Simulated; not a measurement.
A structure of rock-salt MgO (1 1 1) on 4H silicon carbide (1 0 0) (film strained to the substrate, faces as cut) off equilibrium:

```yaml
crystal:
  lattice:
    - [10.12928, 0.00000, 0.13610]
    - [0.00000, 3.09409, 0.00559]
    - [-2.20732, 1.33308, 23.10068]
  atoms:
    - { symbol: Si, position: [0.55230, 0.90146, 0.03102] }
    - { symbol: Si, position: [0.05735, 0.89078, 0.03214] }
    - { symbol: C, position: [0.72975, 0.79584, 0.02372] }
    - { symbol: C, position: [0.23685, 0.79412, 0.02634] }
    - { symbol: Si, position: [0.56799, 0.30806, 0.14578] }
    - { symbol: Si, position: [0.06766, 0.30605, 0.14393] }
    - { symbol: Si, position: [0.80627, 0.80315, 0.10149] }
    - { symbol: Si, position: [0.30772, 0.29837, 0.06818] }
    - { symbol: C, position: [0.75424, 0.28898, 0.14153] }
    - { symbol: C, position: [0.25346, 0.29055, 0.14353] }
    - { symbol: C, position: [0.99498, 0.82703, 0.10282] }
    - { symbol: C, position: [0.49171, 0.36654, 0.06800] }
    - { symbol: Si, position: [0.58563, 0.74568, 0.26066] }
    - { symbol: Si, position: [0.08515, 0.74617, 0.25843] }
    - { symbol: Si, position: [0.82837, 0.26149, 0.21967] }
    - { symbol: Si, position: [0.32364, 0.77511, 0.18335] }
    - { symbol: C, position: [0.77246, 0.74496, 0.25890] }
    - { symbol: C, position: [0.27256, 0.74645, 0.26016] }
    - { symbol: C, position: [0.01544, 0.26465, 0.21936] }
    - { symbol: C, position: [0.51053, 0.78957, 0.18335] }
    - { symbol: Si, position: [0.60488, 0.18531, 0.37545] }
    - { symbol: Si, position: [0.10505, 0.18266, 0.37295] }
    - { symbol: Si, position: [0.84803, 0.71633, 0.33621] }
    - { symbol: Si, position: [0.34129, 0.22943, 0.29965] }
    - { symbol: C, position: [0.79090, 0.20078, 0.37576] }
    - { symbol: C, position: [0.29287, 0.20036, 0.37744] }
    - { symbol: C, position: [0.03510, 0.70096, 0.33519] }
    - { symbol: C, position: [0.52837, 0.22768, 0.29941] }
    - { symbol: Si, position: [0.63398, 0.61104, 0.48736] }
    - { symbol: Si, position: [0.12799, 0.58813, 0.48730] }
    - { symbol: Si, position: [0.87132, 0.19199, 0.45126] }
    - { symbol: Si, position: [0.35840, 0.68585, 0.41781] }
    - { symbol: C, position: [0.81539, 0.69454, 0.49296] }
    - { symbol: C, position: [0.30787, 0.68689, 0.49530] }
    - { symbol: C, position: [0.05517, 0.12204, 0.45015] }
    - { symbol: C, position: [0.54644, 0.66458, 0.41634] }
    - { symbol: Mg, position: [0.02621, 0.85693, 0.59896] }
    - { symbol: Mg, position: [0.52719, 0.80891, 0.59727] }
    - { symbol: Mg, position: [0.77541, 0.27321, 0.59946] }
    - { symbol: Mg, position: [0.27543, 0.29619, 0.59880] }
    - { symbol: Mg, position: [0.87657, 0.75521, 0.70619] }
    - { symbol: Mg, position: [0.37691, 0.75856, 0.70558] }
    - { symbol: Mg, position: [0.62609, 0.25754, 0.70554] }
    - { symbol: Mg, position: [0.12669, 0.26851, 0.70606] }
    - { symbol: Mg, position: [0.72826, 0.71041, 0.81251] }
    - { symbol: Mg, position: [0.22774, 0.71698, 0.81223] }
    - { symbol: Mg, position: [0.47732, 0.20272, 0.81210] }
    - { symbol: Mg, position: [0.97699, 0.21277, 0.81288] }
    - { symbol: Mg, position: [0.57713, 0.62152, 0.91773] }
    - { symbol: Mg, position: [0.07774, 0.66352, 0.91874] }
    - { symbol: Mg, position: [0.32886, 0.20239, 0.92041] }
    - { symbol: Mg, position: [0.82877, 0.17796, 0.92174] }
    - { symbol: O, position: [0.10060, 0.40623, 0.55585] }
    - { symbol: O, position: [0.59622, 0.33918, 0.54841] }
    - { symbol: O, position: [0.85058, 0.76785, 0.55423] }
    - { symbol: O, position: [0.35369, 0.80405, 0.54781] }
    - { symbol: O, position: [0.94945, 0.28030, 0.65482] }
    - { symbol: O, position: [0.45096, 0.27959, 0.65062] }
    - { symbol: O, position: [0.69946, 0.77789, 0.65269] }
    - { symbol: O, position: [0.20296, 0.79880, 0.65377] }
    - { symbol: O, position: [0.80173, 0.23369, 0.75959] }
    - { symbol: O, position: [0.30241, 0.23669, 0.75857] }
    - { symbol: O, position: [0.55231, 0.73251, 0.75850] }
    - { symbol: O, position: [0.05176, 0.73770, 0.75998] }
    - { symbol: O, position: [0.65604, 0.18163, 0.86549] }
    - { symbol: O, position: [0.15214, 0.20084, 0.86560] }
    - { symbol: O, position: [0.40285, 0.67786, 0.86327] }
    - { symbol: O, position: [0.90202, 0.68794, 0.86708] }
    - { symbol: O, position: [0.50397, 0.07597, 0.96181] }
    - { symbol: O, position: [0.00104, 0.13662, 0.96906] }
    - { symbol: O, position: [0.25353, 0.71449, 0.96580] }
    - { symbol: O, position: [0.75760, 0.67808, 0.97130] }
```

Method: PBE (plane waves to 420 eV, PAW). No spin–orbit coupling; the runs are not spin-polarised. Its k-point mesh 3×7×1, Fermi–Dirac width 0.05 eV.

### Question
What forces act on the atoms (eV/Å, in the order given), and what is the pressure?

### Answer
```tsv
atom	Fx	Fy	Fz
Si1	-0.321	0.236	-0.405
Si2	0.267	0.583	0.332
C3	-1.047	-0.082	3.047
C4	0.060	0.044	0.356
Si5	-0.081	0.066	-0.686
Si6	-0.623	-0.095	-1.091
Si7	0.820	-0.088	-1.340
Si8	0.037	0.142	-0.725
C9	-0.394	-0.066	0.566
C10	-0.041	-0.222	0.415
C11	-0.049	-0.076	1.248
C12	-0.047	0.244	0.608
Si13	-0.159	0.076	-0.093
Si14	-0.152	-0.082	0.028
Si15	-0.115	-0.078	-0.134
Si16	-0.059	0.102	-0.132
C17	-0.019	0.062	0.109
C18	0.012	-0.074	-0.061
C19	0.274	0.065	0.446
C20	0.116	-0.082	0.248
Si21	-0.595	0.107	0.979
Si22	-0.040	-0.112	0.622
Si23	0.022	-0.126	0.007
Si24	-0.117	0.087	0.092
C25	0.006	0.218	-0.375
C26	-0.319	0.075	-0.561
C27	0.092	0.103	-0.150
C28	0.320	-0.094	-0.368
Si29	0.166	-0.554	-0.432
Si30	-0.264	-0.177	0.450
Si31	0.117	-0.169	0.678
Si32	0.707	0.070	1.338
C33	0.160	0.016	-0.214
C34	-0.760	-0.033	-3.157
C35	-0.056	-0.203	-0.540
C36	0.105	0.064	-1.219
Mg37	0.028	0.018	0.658
Mg38	-0.508	0.029	0.593
Mg39	0.193	0.015	0.701
Mg40	0.323	0.090	0.509
Mg41	0.065	0.006	0.114
Mg42	-0.076	0.021	0.031
Mg43	-0.044	-0.007	0.099
Mg44	0.048	-0.021	0.069
Mg45	-0.046	0.002	-0.005
Mg46	0.031	-0.013	-0.108
Mg47	-0.042	0.020	-0.069
Mg48	0.035	0.010	-0.094
Mg49	0.238	0.023	-0.699
Mg50	0.036	0.001	-0.836
Mg51	-0.092	-0.022	-0.521
Mg52	-0.255	0.020	-0.347
O53	0.021	0.204	-0.570
O54	0.275	0.723	0.054
O55	-0.050	-0.012	-0.419
O56	0.742	-0.233	1.800
O57	-0.055	-0.128	-0.235
O58	0.134	-0.051	-0.034
O59	-0.004	0.045	-0.261
O60	-0.110	0.042	-0.139
O61	-0.008	0.006	-0.028
O62	0.005	0.002	0.024
O63	0.032	0.009	-0.027
O64	-0.034	0.000	0.020
O65	-0.039	0.104	0.018
O66	-0.006	0.028	0.196
O67	-0.023	-0.069	0.252
O68	0.077	-0.039	0.201
O69	0.084	-0.236	0.598
O70	0.211	-0.708	0.028
O71	0.014	-0.002	0.280
O72	0.776	0.178	-1.738
```

Pressure: 2.52 GPa.
